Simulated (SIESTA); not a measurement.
SIESTA run on a (100) slab of BaTiO3 (cut from a parent of space group no. 38; 10 atoms in the cell): self-consistent single point.

Level of theory: LDA PW92, numerical atomic orbitals DZP, PseudoDojo LDA standard norm-conserving potentials (rewritten from UPF to PSML) (SIESTA 5.4.2).

```xyz
10
Lattice="4.0776 0.0000 0.0000 -4.0957 4.0776 0.0000 0.0000 0.0000 20.0049" Properties=species:S:1:pos:R:3 pbc="T T T"
Ba     4.0637     0.0139     9.0017
Ba     4.0637     0.0139    13.0049
O     -2.0213     3.9896     7.0000
O      0.0791     2.0035     7.0000
O     -1.9995     1.9907     9.0017
O     -2.0213     3.9896    11.0033
O      0.0791     2.0035    11.0033
O     -1.9995     1.9907    13.0049
Ti    -2.1236     2.1142     7.0000
Ti    -2.1236     2.1142    11.0033
```

Reference input (self-consistent single point, DFT, LDA PW92, numerical atomic orbitals DZP, PseudoDojo LDA standard norm-conserving potentials (rewritten from UPF to PSML)): XC.functional = LDA; XC.authors = PW92; potentials = PseudoDojo LDA standard; PAO.BasisSize = DZP; PAO.EnergyShift = 0.01 Ry; MeshCutoff = 400 Ry; kgrid.MonkhorstPack = 4 4 1; OccupationFunction = FD; ElectronicTemperature = 50 meV; MaxSCFIterations = 150; SCF.Mixer.Method = Pulay; SCF.Mixer.Weight = 0.25. This run's input differs from it in these lines:

```diff
@@ -37,4 +37,4 @@
 %block kgrid.MonkhorstPack
-    4   0   0  0.0
-    0   4   0  0.0
+   13   0   0  0.0
+    0  13   0  0.0
     0   0   1  0.0
```

Output (repeated stretches shortened):

```
        iscf     Eharris(eV)        E_KS(eV)     FreeEng(eV)     dDmax    Ef(eV) dHmax(eV)
   scf:    1    -7360.864820    -7430.815421    -7430.815421  1.480498 -6.626281 15.325798
   scf:    2    -7466.860279    -7459.838332    -7459.838332  0.547250 -5.446424  3.226626
   scf:    3    -7460.564582    -7460.307156    -7460.307156  0.204700 -4.750015  1.484832
   scf:    4    -7460.512783    -7460.442908    -7460.442908  0.160542 -4.363365  0.756514
   scf:    5    -7460.487466    -7460.474255    -7460.474256  0.067597 -4.183151  0.283143
   [... 8 lines left out ...]
   scf:   14    -7460.482455    -7460.482455    -7460.482456  0.000033 -4.079807  0.000216
   scf:   15    -7460.482455    -7460.482455    -7460.482456  0.000022 -4.079887  0.000117
   scf:   16    -7460.482455    -7460.482455    -7460.482456  0.000010 -4.079941  0.000047
   scf:   17    -7460.482455    -7460.482455    -7460.482456  0.000008 -4.079949  0.000035
SCF Convergence by DM+H criterion
max |DM_out - DM_in|         :     0.0000083435
max |H_out - H_in|      (eV) :     0.0000352280
SCF cycle converged after 17 iterations

Using DM_out to compute the final energy and forces

siesta: E_KS(eV) =            -7460.4825

siesta: E_KS - E_eggbox =     -7460.4825

siesta: Atomic forces (eV/Ang):
     1   -0.007202    0.007405   -0.799833
     2   -0.015339    0.015744   -1.142960
     3    0.040617   -1.009637   -0.144181
     4    1.007828   -0.037130   -0.144338
     5   -0.126764    0.127330   -0.949836
     6    0.009083   -0.219085    0.075911
     7    0.217083   -0.009549    0.075895
     8   -0.047143    0.047369   -0.603254
     9   -0.902073    0.908838    2.701926
    10   -0.172080    0.179177    0.930555
   Tot    0.004009    0.010463   -0.000115
   Max    2.701926
   [... lines left out ...]
siesta: FreeEng =     -7460.482456
   [... lines left out ...]

siesta: Cell volume =        332.619739 Ang**3

siesta: Pressure (static):
siesta:                Solid            Molecule  Units
siesta:          -0.00041865         -0.00031510  Ry/Bohr**3
siesta:          -0.03843910         -0.02893072  eV/Ang**3
siesta:         -61.58622021        -46.35212600  kBar

siesta: Electric dipole (a.u.)  =    0.000000   -0.000000    1.092434
siesta: Electric dipole (Debye) =    0.000000   -0.000000    2.776691
```

The run converged in 17 iterations. Against the reference run the free energy drops by 3.1 meV/atom, the largest force goes from 3.017 to 2.990 eV/Å and the gap on the mesh goes from 1.267 to 1.297 eV. The wider gap is no sign of convergence: the 13 × 13 mesh leaves out the zone-boundary points that the 4 × 4 mesh holds, and so can miss a band edge.

The starting cell comes from a database of computed structures (which also holds hypothetical and non-ambient phases and stackings), without a prior relaxation at this level. The slab is cut from that crystal, and its faces are unrelaxed. One face is TiO2 and the other BaO, so the slab has a dipole across it; no dipole correction was set, and the field from the periodic images affects the forces and the gap. Its lattice was rescaled by up to half a per cent. Spin polarisation is off, though cut faces can carry moments; a gap of a slab can lie between surface states. Values carry the incompleteness of an atom-centred basis. The basis of the alkali or alkaline-earth atoms may lack their empty d shell, which can raise the gap. Forces in this geometry exceed 1 eV/Å.

Cost on one core of a shared machine: roughly 90 s.
